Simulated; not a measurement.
The parent structure is ZnO in the wurtzite structure (space group P6_3mc, No. 186).

```
CELL_PARAMETERS angstrom
      3.22996     0.00000     0.00000
     -1.61498     2.79723     0.00000
      0.00000     0.00000     5.21438
ATOMIC_POSITIONS crystal
  Zn 0.33333 0.66667 0.00154
  Zn 0.66667 0.33333 0.50154
  O  0.33333 0.66667 0.38046
  O  0.66667 0.33333 0.88046
```

Cartesian axes are those of the cell as printed.

The values are results of PBEsol/PAW, no spin-orbit coupling, not measurements.

Base values:

Valence-band top at Γ: 0.00, 0.00, -0.10 eV

One thing is altered: the cell is compressed by 1.20 % along x with no lateral relaxation; the atoms relax in the strained cell.

Task: What does the calculation give for the hole mass after the change?

Result: The hole mass comes out as 0.15 mₑ along x, 2.6 mₑ along y, 2.8 mₑ along z (at Γ).

Task: Estimate the effect on the valence-band top at Γ.

Result: The valence-band top at Γ (three highest levels, from the VBM) goes from 0.00, 0.00, -0.10 eV to 0.00, -0.03, -0.12 eV.

The levels and masses belong to the bands next to the band gap. Effective masses come from finite differences of ±0.01 Å⁻¹. No phonon test of stability was made.
